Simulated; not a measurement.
Cost and result by functional for the surface energy of the (10-12) surface of hexagonal (lonsdaleite) Si in its 1x1 cell, outermost plane spacing 0.58 Å in the ideal cut (in the relaxation 2 Si–Si bonds formed), in the program (plane waves, PAW). Single points on the PBE structure, on one kind of machine; costs are rough ratios of the slab run's core time (references not counted) to the cheapest single point. r2SCAN's cost holds its higher cutoff (500 against 420 eV). Differences are taken against r2SCAN for comparison alone: no measured value is at hand, so the table doesn't rank accuracy.

Model: 20-atom slab, 10.6 Å thick at the start, 7x3x1 mesh, Fermi-Dirac 0.025 eV, dipole correction, all atoms relaxed; start symmetry kept, larger cells not searched; no spin (no spin-polarised run to compare, though such a face may carry moments), no spin-orbit, no U. The slab shows no gap over 0.04 eV on its mesh. These notes are the PBE run's.

| functional | relative cost | surface energy (J/m²) | less r2SCAN (J/m²) |
|---|---|---|---|
| LDA | 1 | 1.63 | -0.06 |
| RPBE | 1 | 1.37 | -0.32 |
| PBEsol | 1 | 1.55 | -0.14 |
| r2SCAN | 2 | 1.69 | 0.00 |
| PBE (the relaxed run's value) | – | 1.46 | -0.23 |

The values span 0.32 J/m², while the single points' costs differ by a factor of roughly 2. Differences are of unrounded values.

The program is a code for electronic structure.
